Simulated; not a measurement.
**Hypothetical simple cubic Ru under a change: biaxial strain +4.65 %, plane normal [110], relaxed out of plane**

Start from Ru in the simple cubic structure (space group Pm-3m, No. 221; a = 2.481 Å; a hypothetical phase, not in the database extracts checked; relaxed with 0.1 eV smearing). Axes: x, y, z lie along the cube axes.

It is then changed as follows: tensile biaxial strain of 4.65 % in the plane normal to [110], as in epitaxy on a mismatched substrate; the out-of-plane cell vector and the atoms relax.

The values are results of PBEsol (PAW, without spin-orbit coupling), not measurements. k-mesh 26×26×26 (Γ-centred); smearing 0.1 eV (Fermi–Dirac).

The volume per atom rises by 0.322 Å³, from 15.27 Å³ to 15.60 Å³ and the space group becomes Cmmm (No. 65) (base: Pm-3m (No. 221)). The shortest interatomic distance falls by 0.022 Å (2.481 Å → 2.459 Å) and the energy increases by 28 meV/atom. The pressure (mean of the normal stresses, compression positive) goes from zero to -4.1 GPa and the band gap is still zero. The out-of-plane strain comes out as -6.76 % and the ratio −ε⊥/ε∥ is 1.45. The mean in-plane stress (compression positive) comes out as -6.1 GPa.

Whether these cells are dynamically stable was not tested. All final runs are without spin polarisation. Magnetic states were not tried.
